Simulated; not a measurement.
Given:

```xyz
2
Lattice="0.0000 3.0150 3.1861 3.0150 0.0000 3.1861 3.0150 3.0150 0.0000" Properties=species:S:1:pos:R:3 pbc="T T T"
Zn     3.0150     3.0150     3.1861
Te     1.5075     1.5075     1.5930
```

Computed with r2SCAN with spin-orbit coupling, rigid bands (plane waves, PAW). Condition of this run: uniaxial stress zz = -2 GPa (compression positive) (the target of the relaxation). How the cell was made: cell and atoms relaxed with r2SCAN, then loaded as said.

### Question
Predict the electron conductivity mass (n e² τ/σ) at 300 K, by direction if it differs.

### Answer
0.115 (x), 0.115 (y), 0.112 (z) mₑ.

### Question
What conductivity effective mass do dilute holes have at 300 K?

### Answer
0.30 (x), 0.30 (y), 0.57 (z) mₑ.

### Question
And the band gap?

### Answer
1.35 eV at this level; semilocal functionals usually fall short of the measured gap.

Rigid bands, one relaxation time for all states, no polarons.
